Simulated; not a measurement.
Worked example: self-consistent single point of a (001) slab of InAgTe2 (cut from a parent of space group no. 122; 16 atoms in the cell) in the unnamed code.

Computed with PBE (plane waves, PAW; the unnamed code).

The change in words: lattice scaled in the plane by 0.985; basis.ecutwfc: 420 eV → 250 eV. Reference geometry:
```xyz
16
Lattice="6.4354 0.0000 0.0000 0.0000 6.4354 0.0000 0.0000 0.0000 25.2599" Properties=species:S:1:pos:R:3 pbc="T T T"
In     3.2177     3.2177    18.2599
In     3.2177     0.0000     8.6086
In     0.0000     0.0000    11.8257
In     0.0000     3.2177    15.0428
Ag     0.0000     0.0000    18.2599
Ag     0.0000     3.2177     8.6086
Ag     3.2177     3.2177    11.8257
Ag     3.2177     0.0000    15.0428
Te     1.5854     1.6088     7.0000
Te     4.8265     1.6323    10.2172
Te     4.8500     4.8265     7.0000
Te     1.6088     4.8030    10.2172
Te     4.8030     4.8265    13.4343
Te     1.6088     4.8500    16.6514
Te     1.6323     1.6088    13.4343
Te     4.8265     1.5854    16.6514
```

Reference input (self-consistent single point, DFT, PBE, plane waves, default PAW files): basis.ecutwfc = 420 eV; kpoints.mp_grid.grid = 3 3 1; hamiltonian.xc = pbe; hamiltonian.pseudopotentials = {kind: paw} (the program's default PAW files); scf.occupations.method = gaussian; scf.occupations.width = 0.05 eV. This run's input differs from it in these lines:

Unnamed-code input:
```diff
@@ -2,24 +2,24 @@
   lattice:
-    - [6.435362, 0.000000, 0.000000]
-    - [0.000000, 6.435362, 0.000000]
+    - [6.338832, 0.000000, 0.000000]
+    - [0.000000, 6.338832, 0.000000]
     - [0.000000, 0.000000, 25.259900]
   atoms:
-    - { symbol: In, position_ang: [3.217681, 3.217681, 18.259902] }
-    - { symbol: In, position_ang: [3.217681, 0.000000, 8.608599] }
+    - { symbol: In, position_ang: [3.169416, 3.169416, 18.259902] }
+    - { symbol: In, position_ang: [3.169416, 0.000000, 8.608599] }
     - { symbol: In, position_ang: [0.000000, 0.000000, 11.825700] }
-    - { symbol: In, position_ang: [0.000000, 3.217681, 15.042801] }
+    - { symbol: In, position_ang: [0.000000, 3.169416, 15.042801] }
     - { symbol: Ag, position_ang: [0.000000, 0.000000, 18.259902] }
-    - { symbol: Ag, position_ang: [0.000000, 3.217681, 8.608599] }
-    - { symbol: Ag, position_ang: [3.217681, 3.217681, 11.825700] }
-    - { symbol: Ag, position_ang: [3.217681, 0.000000, 15.042801] }
-    - { symbol: Te, position_ang: [1.585351, 1.608840, 6.999998] }
-    - { symbol: Te, position_ang: [4.826522, 1.632330, 10.217200] }
-    - { symbol: Te, position_ang: [4.850011, 4.826522, 6.999998] }
-    - { symbol: Te, position_ang: [1.608840, 4.803032, 10.217200] }
-    - { symbol: Te, position_ang: [4.803032, 4.826522, 13.434301] }
-    - { symbol: Te, position_ang: [1.608840, 4.850011, 16.651402] }
-    - { symbol: Te, position_ang: [1.632330, 1.608840, 13.434301] }
-    - { symbol: Te, position_ang: [4.826522, 1.585351, 16.651402] }
+    - { symbol: Ag, position_ang: [0.000000, 3.169416, 8.608599] }
+    - { symbol: Ag, position_ang: [3.169416, 3.169416, 11.825700] }
+    - { symbol: Ag, position_ang: [3.169416, 0.000000, 15.042801] }
+    - { symbol: Te, position_ang: [1.561571, 1.584708, 6.999998] }
+    - { symbol: Te, position_ang: [4.754124, 1.607845, 10.217200] }
+    - { symbol: Te, position_ang: [4.777261, 4.754124, 6.999998] }
+    - { symbol: Te, position_ang: [1.584708, 4.730987, 10.217200] }
+    - { symbol: Te, position_ang: [4.730987, 4.754124, 13.434301] }
+    - { symbol: Te, position_ang: [1.584708, 4.777261, 16.651402] }
+    - { symbol: Te, position_ang: [1.607845, 1.584708, 13.434301] }
+    - { symbol: Te, position_ang: [4.754124, 1.561571, 16.651402] }
 basis:
-  ecutwfc: 420.0
+  ecutwfc: 250.0
 kpoints:
```

Log, with long lists cut:

```
SCF iter   1: F=—  HF=-108578.008029 eV  |F-HF|=—  |Δ(HF+E_count)|=         —  Δρ=1.42e-2  dr2=8.98e0  ethr=1.77e-3  ⟨swp⟩=6.0  Hψ=2887  notcnv=0  defer=63
all-band conjugate gradients solve this SCF's bands
preconditioner: auto → LDOS
SCF iter   2: F=—  HF=-108577.821583 eV  |F-HF|=—  |Δ(HF+E_count)|=   1.86e-1  Δρ=1.16e-2  dr2=2.31e0  ethr=1.77e-3  ⟨swp⟩=2.0  Hψ=1561  notcnv=0  defer=99
   [... lines left out ...]
SCF iter  10: F=—  HF=-108577.375871 eV  |F-HF|=—  |Δ(HF+E_count)|=   4.59e-4  Δρ=2.48e-5  dr2=1.59e-5  ethr=2.20e-8  ⟨swp⟩=2.0  Hψ=904  notcnv=0  defer=94
SCF iter  11: F=—  HF=-108577.375867 eV  |F-HF|=—  |Δ(HF+E_count)|=   3.45e-6  Δρ=9.31e-6  dr2=4.57e-6  ethr=6.20e-9  ⟨swp⟩=2.0  Hψ=1236  notcnv=0  defer=94
SCF iter  12: F=—  HF=-108577.375869 eV  |F-HF|=—  |Δ(HF+E_count)|=   2.11e-6  Δρ=4.04e-6  dr2=6.85e-7  ethr=1.79e-9  ⟨swp⟩=2.0  Hψ=870  notcnv=0  defer=94
SCF iter  13: F=-108577.375870 eV  HF=-108577.375870 eV  |F-HF|=5.72e-9  |Δ(HF+E_count)|=   2.56e-7  Δρ=1.66e-6  dr2=7.78e-8  ethr=3.91e-11  ⟨swp⟩=13.4  Hψ=3751  notcnv=0
SCF 1 converged in 13 iterations: F = -108577.375870 eV  dr2 = 7.78e-8
Free energy (F): -108577.375870 eV
Internal energy: -108577.353812 eV  (E = F + TS)
E sigma→0 (E₀):  -108577.364841 eV
Entropy (-TS):   -0.022058 eV (-1.379 meV/atom)
Fermi energy:    1.655635 eV
--- Forces (eV/Å), atoms counted from 1 ---
  atom   1  In     0.00000000     0.00000000     1.76172102
  atom   2  In     0.00000000     0.00000000    -0.55835520
  atom   3  In     0.00000000     0.00000000    -0.16282265
  atom   4  In     0.00000000     0.00000000    -0.19408065
  atom   5  Ag     0.00000000     0.00000000    -0.46341271
  atom   6  Ag     0.00000000     0.00000000    -0.24576087
  atom   7  Ag     0.00000000     0.00000000    -0.06871881
  atom   8  Ag     0.00000000     0.00000000    -0.05283718
   [... lines left out ...]
  atom  16  Te     0.39080562    -0.55091965    -0.07003936
--- Stress (GPa, compression-positive) ---
        1.554576      -0.177077       0.000000
       -0.177077       1.515041       0.000000
        0.000000       0.000000       1.753773
  P = ⅓ Tr σ = 1.6078 GPa (16.078 kbar)
  The stress holds the Pulay correction. Without it, at fixed plane waves, as pw.x and ABINIT print it: P = -17.8667 GPa
```

The run converged in 13 iterations. Against the reference run the free energy rises by 1.02 eV/atom (nearly all of it basis-set error from the lower cutoff, not strain energy) and the largest force goes from 1.527 to 1.762 eV/Å.

The starting cell comes from a database of computed structures (which also holds hypothetical and non-ambient phases and stackings), without a prior relaxation at this level. The slab is cut from that crystal, and its faces are unrelaxed. Its lattice was rescaled in the plane by a random factor within 2.5 % of one. For this run, on top of that: lattice scaled in the plane by 0.985. Spin-orbit coupling is off. Spin polarisation is off, though cut faces can carry moments; the slab shows no gap. The two faces of this cut differ, and no dipole correction was used. Forces in this geometry exceed 1 eV/Å. The cutoff lies below the one recommended for these files.
